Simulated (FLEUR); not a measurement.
Input and output of a self-consistent single point for SrB6 (Pm-3m, 7 atoms in the cell) (FLEUR).

Level of theory: LDA (Perdew-Zunger), all-electron FLAPW (FLEUR), scalar-relativistic valence.

```xyz
7
Lattice="4.1902 0.0000 0.0000 0.0000 4.1902 0.0000 0.0000 0.0000 4.1902" Properties=species:S:1:pos:R:3 pbc="T T T"
Sr     0.0000     0.0000     0.0000
B      0.8512     2.0951     2.0951
B      3.3390     2.0951     2.0951
B      2.0951     0.8512     2.0951
B      2.0951     3.3390     2.0951
B      2.0951     2.0951     0.8512
B      2.0951     2.0951     3.3390
```

Reference input (self-consistent single point, DFT, PBEsol, all-electron FLAPW (FLEUR), scalar-relativistic valence): Kmax = 4 1/bohr; GmaxXC = 14 1/bohr; xcFunctional = PBEs; jspins = 1; l_soc = F; mode = hist; fermiSmearingEnergy = 0.00183747 Htr; mesh (inpgen div1-3) = 5 5 5; inpgen gamma flag = false; Gmax = 14 1/bohr; numbands = 0; maxIterBroyd = 15. This run's input differs from it in these lines:

```diff
@@ -19,3 +19,3 @@
 &comp jspins=1 /
-&exco xctyp='PBEs' /
+&exco xctyp='pz' /
 &kpt div1=5 div2=5 div3=5 /
@@ -32,3 +32,3 @@
       <coreElectrons ctail="T" frcor="F" kcrel="0" coretail_lmax="0"/>
-      <xcFunctional name="PBEs" relativisticCorrections="F"/>
+      <xcFunctional name="pz" relativisticCorrections="F"/>
       <magnetism jspins="1"/>
```

The program printed (abridged):

```
 Iteration:     1   Distance:      17.24591176 me/bohr^3
 Iteration:     2   Distance:      15.77134731 me/bohr^3
 Iteration:     3   Distance:       5.77296515 me/bohr^3
 Iteration:     4   Distance:       5.23503682 me/bohr^3
 Iteration:     5   Distance:       0.96792345 me/bohr^3
   [... 6 lines left out ...]
 Iteration:    12   Distance:       0.00064927 me/bohr^3
 Iteration:    13   Distance:       0.00023007 me/bohr^3
 Iteration:    14   Distance:       0.00010489 me/bohr^3
 Iteration:    15   Distance:       0.00000456 me/bohr^3
 Reset of history
 Run finished successfully
 Stop message:
   Structural relaxation: new displacements generated

[file out, last iteration]
             iter=     16
[...]
          total density-effective poten   -5.3543063288E+03
          total charge density-energy d   -1.2461093117E+02
 Updated energy parameters for spin:           1
[...]
 fermi energy and band-weighting factors:

[...]
FERMIE:
          first approx. to ef    (T=0)  :   0.276487 htr   (energy of the highest occ. eigenvalue)
          number of occ. states  (T=0)  :        140
          first approx. to seigv (T=0)  :  -2.330673 htr
          sum of weights of occ. states :  14.000000
          sum of semicore charge        :   0.000000 e
FERHIS:  Fermi-Energy by histogram:
          bandgap                     :   0.001327 htr
   [... lines left out ...]
          charge neutrality (T=0)     :   0.000000    (zero if the highest occ. eigenvalue is "entirely" occupied)
     EF_NEWTON:  Adjust Fermi-Energy by Newton-Method.
 Direct bandgap for spin            1 :    1.3271652464782457E-003  Htr
 ---->    free energy=                     -3324.0435191391 htr
   [... lines left out ...]
      extrapolation for T->0
 ---->    total electron energy=           -3324.0433941920 htr
 ***** TOTAL FORCES ON ATOMS *****
 TOTAL FORCE FOR ATOM TYPE=  1  X=  0.000   Y=  0.000   Z=  0.000
                       FX_TOT= 0.000000 FY_TOT= 0.000000 FZ_TOT= 0.000000
 TOTAL FORCE FOR ATOM TYPE=  2  X=  1.609   Y=  3.959   Z=  3.959
                       FX_TOT= 0.001500 FY_TOT= 0.000000 FZ_TOT= 0.000000
```

The run converged in 15 iterations. FLEUR gives forces in its relaxation mode, with a further iteration, so its stop message speaks of a relaxation. Against the reference run the forces on the boron atoms reverse their direction at nearly the same size (on the first B along x: -0.078 eV/Å with PBEsol, +0.077 eV/Å with LDA, which points towards the centre of the B6 octahedron).

The starting cell comes from a database of computed structures (which also holds hypothetical and non-ambient phases and stackings), without a prior relaxation at this level. Values depend on the basis (sphere radii, cutoffs, local orbitals), which need not be converged. The log's line on a gap gives a spacing of levels on this mesh, which the program prints for metals too.
